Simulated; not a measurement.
We consider antifluorite Li2Se, described by G0W0@PBEsol (plane waves, hard PAW, contour deformation, complete-basis limit).

Numerical settings: largest k mesh 10×10×10 (not extrapolated in the mesh).

The cell has the measured lattice: a = 6.0019 Å, b = 6.0019 Å, c = 6.0019 Å, α = 90.00°, β = 90.00°, γ = 90.00°.

Q: Estimate the band gap that the calculation returns.

A: 
* **band gap**: 4.59 eV (indirect)

Note: cell and atoms aren't relaxed at this level; the gap holds a correction of +0.27 eV to the complete basis.

Spin–orbit coupling is not included.

The computed numbers hold no vibrational or temperature effects.

Cost on a shared machine: roughly 3 core-hours.
